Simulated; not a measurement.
A geometry from early in the relaxation of a constructed model of the (0001) surface of hcp Ru, a layer of Sn in place of the second plane (bottom of the slab: a bare face, its two planes held).

```yaml
crystal:
  lattice:
    - [2.72140, 0.00000, 0.00000]
    - [-1.36070, 2.35680, 0.00000]
    - [0.00000, 0.00000, 27.00000]
  atoms:
    - { symbol: Ru, position: [0.66667, 0.33333, 0.30280] }
    - { symbol: Ru, position: [0.33333, 0.66667, 0.38230] }
    - { symbol: Ru, position: [0.66667, 0.33333, 0.45875] }
    - { symbol: Ru, position: [0.33333, 0.66667, 0.53717] }
    - { symbol: Sn, position: [0.66667, 0.33333, 0.62254] }
    - { symbol: Ru, position: [0.33333, 0.66667, 0.70441] }
```

Slab: 6 atoms, 10.6 Å thick at the start with caps and adatoms (thin: gaps and levels are the slab's own); k 16x16x1, smearing 0.1 eV, dipole-corrected; one frame; symmetry of the start imposed; no spin, no spin-orbit, no U.

### Question
Which of the free atoms feel forces over three tenths of the largest in PBE run with an electronic-structure code, and what are they? Held atoms (counted from 1): 1, 2.

### Answer


```tsv
atom	Fx (eV/Å)	Fy	Fz
Ru3	0.00	0.00	0.41
Ru6	0.00	0.00	0.17
```
